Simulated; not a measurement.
Starting structure for OH on the 1x1 (100) surface of fcc Cu, one in a 2x2 cell, started at the site 'hollow Cu-Cu-Cu-Cu over Cu at depth 1.8 Å'.

```
CELL_PARAMETERS angstrom
      5.13360     0.00000     0.00000
      0.00000     5.13360     0.00000
      0.00000     0.00000    24.50000
ATOMIC_POSITIONS crystal
  Cu 0.25000 0.25000 0.39086
  Cu 0.25000 0.75000 0.39086
  Cu 0.75000 0.25000 0.39086
  Cu 0.75000 0.75000 0.39086
  Cu 0.00000 0.00000 0.46272
  Cu 0.00000 0.50000 0.46272
  Cu 0.50000 0.00000 0.46272
  Cu 0.50000 0.50000 0.46272
  Cu 0.25000 0.25000 0.53728
  Cu 0.25000 0.75000 0.53728
  Cu 0.75000 0.25000 0.53728
  Cu 0.75000 0.75000 0.53728
  Cu 0.00000 0.00000 0.60914
  Cu 0.00000 0.50000 0.60914
  Cu 0.50000 0.00000 0.60914
  Cu 0.50000 0.50000 0.60914
  O  0.25000 0.25000 0.64506
  H  0.35714 0.25000 0.67771
```

Calculation: PBE (plane waves to 420 eV, PAW).

Set-up: 18 atoms, 5.3 Å thick at the start under the adsorbate (thin: gaps and levels are the slab's own); mesh 6x6x1; 0.1 eV smearing; dipole correction on; 8 atoms held, the rest relaxed; start symmetry kept, larger cells not searched; spin-polarised, no spin-orbit, no U, no dispersion correction. Held atoms (counted from 1): 1, 2, 3, 4, 5, 6, 7, 8.

### Question
Which atoms move most when this structure relaxes, how far, and what energy is gained?

### Answer
the energy falls by 0.71 eV. At the end it is bonded to 4 Cu. In PBE this state lies 0.04 eV over the lowest of the starts that converged ('bridge Cu-Cu (span 2.6 Å)'). Moves over a fifth of the largest (Å, atoms counted from 1):

| atom | Δx | Δy | Δz |
|---|---|---|---|
| H18 | -0.54 | 0.00 | 0.51 |
| O17 | 0.00 | 0.00 | 0.33 |

Path of the relaxation:

| step | E − E_final (eV) | largest force component (eV/Å) |
|---|---|---|
| 1 | 0.715 | 1.596 |
| 2 | 0.345 | 1.661 |
| 3 | 0.087 | 1.029 |
| 4 | 0.011 | 0.269 |
| 5 | 0.002 | 0.284 |
| 6 | 0.000 | 0.042 |
| 7 | 0.000 | 0.003 |
